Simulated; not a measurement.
A computed series for AgBr: response to strain

Base system: AgBr in the rock salt structure (space group Fm-3m, No. 225; a = 5.7848 Å). Axes: x, y, z lie along the cube axes.

Strains are applied to the cell and any free atomic positions relax; under biaxial strain the out-of-plane vector relaxes too; under stress the whole cell relaxes.

All numbers come from r2SCAN, PAW, 500 eV (no spin-orbit coupling).

Notes on the quantities. pressure: mean of the normal stresses, compression positive.

```tsv
variant	volume per atom	band gap	pressure
base	24.20 Å³	1.29 eV	0.00 GPa
biaxial strain −0.52 %, plane normal [001], relaxed out of plane	24.08 Å³	1.26 eV	0.24 GPa
biaxial strain −0.22 %, plane normal [001], relaxed out of plane	…	…	…
biaxial strain +2.36 %, plane normal [001], relaxed out of plane	24.77 Å³	1.17 eV	-0.81 GPa
isotropic strain −3.71 %	21.60 Å³	1.32 eV	6.93 GPa
isotropic strain −0.93 %	23.53 Å³	1.29 eV	1.37 GPa
uniaxial strain ε_xx = +1.38 %	24.53 Å³	1.25 eV	-0.59 GPa
uniaxial strain ε_yy = +0.97 %	24.43 Å³	1.26 eV	-0.42 GPa
uniaxial strain ε_yy = +1.28 %	24.51 Å³	1.25 eV	-0.55 GPa
uniaxial stress, 1 GPa compression along z	24.06 Å³	1.21 eV	–
```

Problem. What belongs in the blanks?

Solution. 
- biaxial strain −0.22 %, plane normal [001], relaxed out of plane, volume per atom: 24.15 Å³
- biaxial strain −0.22 %, plane normal [001], relaxed out of plane, band gap: 1.28 eV
- biaxial strain −0.22 %, plane normal [001], relaxed out of plane, pressure: 0.10 GPa

Beyond what the load breaks, stability against distortions was not tested.
